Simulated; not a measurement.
```xyz
64
Lattice="11.7012 0.0001 0.0002 0.0001 11.6771 0.0005 0.0002 0.0005 11.6929" Properties=species:S:1:pos:R:3 pbc="T T T"
Ga     5.8878     0.0070     0.0166
Ga     8.7601     2.9297    -0.0333
In     8.7546     0.0278     2.9238
In    -0.0265    -0.0074    -0.0304
In     2.9583     2.8858     0.0051
In     5.9106     5.8368     0.0004
In     8.7526     8.7554    -0.0252
In     2.9493    -0.0234     2.9257
In     5.9093     2.8944     2.8982
In     8.7738     5.8085     2.9475
In     5.8829     0.0022     5.8189
Ga     8.8275     2.9344     5.8744
In     8.8011     0.0271     8.7692
In    -0.0543     5.8341    -0.0554
In     2.9497     8.7838    -0.0011
In    -0.0531     2.9203     2.9790
In     2.9217     5.8736     2.9544
Ga     5.8620     8.7868     2.9004
Ga    -0.0360     0.0050     5.8872
In     2.8658     2.9249     5.8539
In     5.9038     5.8367     5.8451
In     8.8208     8.7328     5.8716
In     2.8967    -0.0337     8.7710
In     5.9307     2.9200     8.7942
Ga     8.8286     5.8256     8.7392
In    -0.0015     8.7600     2.9801
Ga    -0.0621     5.8399     5.8920
In     2.8728     8.7629     5.8435
In    -0.0750     2.9444     8.7236
In     2.8687     5.8603     8.7387
In     5.8805     8.7554     8.7967
Ga    -0.0373     8.7287     8.7079
P      7.3360     1.4746     1.2972
P     10.1417     4.2976     1.3839
P     10.2149     1.4445     4.5555
P      1.4472     1.4489     1.4789
P      4.4039     4.3876     1.4796
P      7.2651     7.3647     1.5544
P     10.2334    10.2034     1.4752
P      4.3874     1.4839     4.3813
P      7.4095     4.2674     4.4620
P     10.3073     7.2051     4.4531
P      7.4175     1.5291     7.2196
P     10.1607     4.4551     7.2332
P     10.1642     1.5527    10.2982
P      1.4384     7.3084     1.4502
P      4.5420    10.2346     1.4576
P      1.3588     4.4888     4.4793
P      4.4751     7.3985     4.3255
P      7.2722    10.1268     4.3199
P      1.3639     1.3913     7.2626
P      4.3872     4.3744     7.3200
P      7.4042     7.2282     7.4063
P     10.3592    10.2278     7.3195
P      4.4761     1.3628    10.2884
P      7.4999     4.4104    10.2223
P     10.2139     7.3123    10.0605
P      1.3731    10.3246     4.4654
P      1.2947     7.2884     7.2853
P      4.4062    10.2037     7.3014
P      1.4602     4.3426    10.2139
P      4.3879     7.2755    10.2241
P      7.2556    10.3126    10.2871
P      1.3593    10.1084    10.1454
```

The mixing enthalpy is taken against the end members in the zinc blende type, relaxed in the same cell and mesh.

Method: PBE (plane waves to 420 eV, PAW). Spin–orbit coupling is left out; PBE gaps are too small against experiment. Its k-point mesh 2×2×2 shifted by 0.5, 0.5, 0.5, Fermi–Dirac width 0.01 eV.

Question: Give the composition and order of this alloy cell, and its volume, bond lengths, mixing enthalpy and gap.

Answer: A 64-atom cell of (Ga,In)P started in the zinc blende structure, site fractions Ga 0.250, In 0.750, short-range order -0.06 among the nearest mixed sites of the first mixed sublattice (0 is random, a negative value favours unlike neighbours), space group P1 at the end.
The volume per atom comes out as 24.96 Å³, the In–P bonds (within 1.22 times the sum of covalent radii) comes out as 2.571 Å on average, from 2.541 to 2.608 (96) and the Ga–P bonds (within 1.22 times the sum of covalent radii) comes out as 2.420 Å on average, from 2.389 to 2.447 (32). The mixing enthalpy per site of the mixed sublattice comes out as 28 meV, the departure of the mean lattice parameter from Vegard's line comes out as under 0.15 %, inside the noise of the relaxations and the PBE gap over the mesh and listed points off it comes out as 0.60 eV.
